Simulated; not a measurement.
**Pressure series in AlB2**

Take AlB2 (space group P6/mmm, No. 191; a = 2.998 Å, c = 3.264 Å) as the base.

Cell and atoms are relaxed at each pressure.

Computed with PBEsol, scalar-relativistic without spin-orbit coupling.

Two rows of this table had their results exchanged by mistake.

```json
[
 {"pressure": "pressure −2 GPa", "volume per atom (Å³)": "8.56", "shortest distance (Å)": "1.736", "band gap": "zero"},
 {"pressure": "pressure −1 GPa", "volume per atom (Å³)": "8.51", "shortest distance (Å)": "1.733", "band gap": "zero"},
 {"pressure": "pressure 0.3 GPa", "volume per atom (Å³)": "8.45", "shortest distance (Å)": "1.730", "band gap": "zero"},
 {"pressure": "pressure 0.7 GPa", "volume per atom (Å³)": "8.15", "shortest distance (Å)": "1.713", "band gap": "zero"},
 {"pressure": "pressure 1.5 GPa", "volume per atom (Å³)": "8.40", "shortest distance (Å)": "1.727", "band gap": "zero"},
 {"pressure": "pressure 3 GPa", "volume per atom (Å³)": "8.34", "shortest distance (Å)": "1.724", "band gap": "zero"},
 {"pressure": "pressure 5 GPa", "volume per atom (Å³)": "8.25", "shortest distance (Å)": "1.719", "band gap": "zero"},
 {"pressure": "pressure 7.5 GPa", "volume per atom (Å³)": "8.44", "shortest distance (Å)": "1.729", "band gap": "zero"},
 {"pressure": "pressure 10 GPa", "volume per atom (Å³)": "8.06", "shortest distance (Å)": "1.708", "band gap": "zero"}
]
```

Problem. Which two?

Solution. The rows for pressure 0.7 GPa and pressure 7.5 GPa: the volume has to fall steadily with pressure, so 8.44 Å³ belongs to pressure 0.7 GPa and 8.15 Å³ to pressure 7.5 GPa.

Load acts through the strain it causes; cell and atoms are relaxed under it. No phonon test of stability was made. No other phases were tried under pressure. All final runs are without spin polarisation. An odd electron count without spin: AlB2.
